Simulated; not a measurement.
Base system: Li$_{2}$S in the anti-fluorite structure (space group Fm-3m, No. 225).

```
Li2S
1.0
    0.00000     2.82746     2.82746
    2.82746     0.00000     2.82746
    2.82746     2.82746     0.00000
Li S
2 1
Cartesian
  1.41373   1.41373   1.41373
  4.24119   4.24119   4.24119
  0.00000   0.00000   0.00000
```

Cartesian axes are those of the cell as printed.

All numbers come from an electronic-structure code, PBEsol, PAW, cutoff 420 eV, scalar-relativistic without spin-orbit coupling.

One thing is altered: the cell is stretched by 3.00 % along z with no lateral relaxation; the atoms relax in the strained cell.

Predict the stress tensor and what it implies for the stiffness.

Stress of the strained cell less that of the base (GPa, compression positive):
```
  -0.53    0.00    0.00
   0.00   -0.53    0.00
   0.00    0.00   -2.47
```

Then −Δσ_ii/ε with ε = 0.0300 gives secant stiffness values (nonlinear terms included at this strain): C33 ≈ 82 GPa, C13 ≈ 18 GPa and C23 ≈ 18 GPa.

No phonon test of stability was made.
